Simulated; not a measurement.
# BN: energy against volume

BN (zinc blende, F-43m, 5.879 Å³/atom at rest, cube axes along x, y and z) under an equal strain ε along all three axes. r2SCAN in a plane-wave DFT program (PAW, default set), 500 eV, 16×16×16 Γ-centred mesh, Fermi-Dirac smearing 0.05 eV; ions are relaxed within the symmetry of each cell.

Here V stands for volume and E for E less E0.

```
volume (Å³/atom)  E less E0 (meV/atom)  pressure (GPa)
----------------  --------------------  --------------
5.366                                ?               ?
5.534                            27.31           26.52
5.619                            15.16           19.30
5.705                             6.65           12.49
5.792                             1.64            6.06
5.879                             0.00            0.00
5.968                             1.60           -5.70
6.058                             6.30          -11.07
6.148                            13.99          -16.13
6.239                            24.55          -20.88
```

Question: Using the third-order Birch-Murnaghan form, a cubic in V^(-2/3), estimate the missing E at V = 5.366 from the other rows, showing the fit.

Answer: With u = V^(-2/3) - 0.307, the rows have u = 0.012625, 0.009393, 0.006206, 0.003061, -0.000005, -0.003065, -0.006083, -0.009027, -0.011931. Least squares gives E = -0.005 + 10.61·u + 171950·u² - 115915·u³. Residuals (row less fit): 0.007, -0.009, -0.006, 0.005, 0.005, 0.019, -0.019, -0.006, 0.008; standard error 0.014 (degrees of freedom: 5). Its minimum lies at u = -0.000031, so V0 = (0.306969)^(-3/2) = 5.880. There d²E/du² = 343900 and d³E/du³ = -695500, so B0 = (4/9) × 5.880^(-7/3) × 343900 × 0.160218 = 392 GPa (the last factor turns the table's units into GPa). At the withheld row, u = 0.019262, so E = -0.005 + 10.61 × 0.019262 + 171950 × 0.019262² - 115915 × 0.019262³ = 63.169 meV/atom. The calculation gives 63.11 meV/atom, 0.059 meV/atom below the prediction (0.1 % of the range of E in the table). The row lies outside the fitted rows, so this is an extrapolation. From the scatter of the fitted rows alone, a prediction at this place has a standard error of 0.070 meV/atom, so the miss is 0.8 times that.

Other structures, which can take over under pressure, weren't tried. Rows are the converged runs of the series near zero and its far end; series whose fitted rows scatter by over a few per cent of the range, as at a crossing or softening among them, aren't shown in this form.
